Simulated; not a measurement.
# ZrS2, response to strain

Take ZrS$_{2}$ in the CdI2 type structure (space group P-3m1, No. 164; layered, stacked along the Cartesian z axis) as the base.

```xyz
3
Lattice="3.6348 0.0000 0.0000 -1.8174 3.1479 0.0000 0.0000 0.0000 5.7196" Properties=species:S:1:pos:R:3 pbc="T T T"
Zr     0.0000     0.0000     0.0000
S      0.0000     2.0986     1.4604
S      1.8174     1.0493     4.2592
```

Strains are applied to the cell and any free atomic positions relax.

Computed with an electronic-structure code, PBE-D3(BJ), PAW, cutoff 420 eV, scalar-relativistic without spin-orbit coupling.

Notes on the quantities. pressure: mean of the normal stresses, compression positive.

| isotropic strain (%) | pressure (GPa) |
|---|---|
| -3 | 5.0 |
| -2.5 | ? |
| -1.5 | 2.3 |
| -0.5 | 0.7 |
| 0 | 0.0 |
| 0.5 | -0.6 |
| 2 | -2.4 |
| 2.5 | -2.9 |
| 3 | -3.3 |

### Question
Fit P = P₀ − Bδ + Cδ² with δ = (1 + ε)³ − 1 to the rows shown and predict the withheld row.

### Answer
Least squares on the printed values gives P₀ = 0.0 GPa, B = 46.7 GPa (at held cell shape), C = 118 GPa (largest residual 0.1 GPa); this predicts 4.1 GPa, and the run gives 4.1 GPa, in agreement.

Stability against distortions was not tested.
